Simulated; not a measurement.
# A computed series for Ag: response to strain

Take Ag in the fcc (Cu type) structure (space group Fm-3m, No. 225; relaxed with 0.1 eV smearing) as the base.

```xyz
1
Lattice="0.0000 2.0742 2.0742 2.0742 0.0000 2.0742 2.0742 2.0742 0.0000" Properties=species:S:1:pos:R:3 pbc="T T T"
Ag     0.0000     0.0000     0.0000
```

Cartesian axes are those of the cell as printed.

Strains are applied to the cell and any free atomic positions relax; under biaxial strain the out-of-plane vector relaxes too.

Computed with PBE (PAW; 420 eV plane waves; no spin-orbit coupling).

Candidates:
(a) biaxial strain −1.50 %, plane normal [001], relaxed out of plane
(b) biaxial strain +1.50 %, plane normal [001], relaxed out of plane
(c) biaxial strain +3.00 %, plane normal [001], relaxed out of plane

Question: Order them by out-of-plane strain, highest first.

Answer: (a) biaxial strain −1.50 %, plane normal [001], relaxed out of plane (+2.21 %), (b) biaxial strain +1.50 %, plane normal [001], relaxed out of plane (-2.24 %), (c) biaxial strain +3.00 %, plane normal [001], relaxed out of plane (-4.54 %)

Stability against distortions was not tested.
